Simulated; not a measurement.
Base system: NaCl in the rock salt structure (space group Fm-3m, No. 225; a = 5.608 Å).

Levels (PAW): r2SCAN (500 eV, spin-orbit coupling left out); HSE06+SOC (420 eV, with spin-orbit coupling).

The geometry is relaxed with r2SCAN.

| Quantity | Value |
|---|---|
| r2SCAN band gap | 5.97 eV |
| r2SCAN valence-band top at Γ | 0.00, 0.00, 0.00 eV |

Q: Predict the band gap and valence-band top at Γ from HSE06+SOC.

A: The band gap goes up by 0.54 eV (5.97 eV → 6.51 eV); the valence-band top at Γ (three highest Kramers pairs, from the VBM) changes from 0.00, 0.00, 0.00 eV to 0.00, 0.00, -0.14 eV. The threefold valence maximum splits by Δso ≈ 0.14 eV.

Single points use the geometry relaxed with r2SCAN. The spin-orbit shifts are approximate. Whether these cells are dynamically stable was not tested.
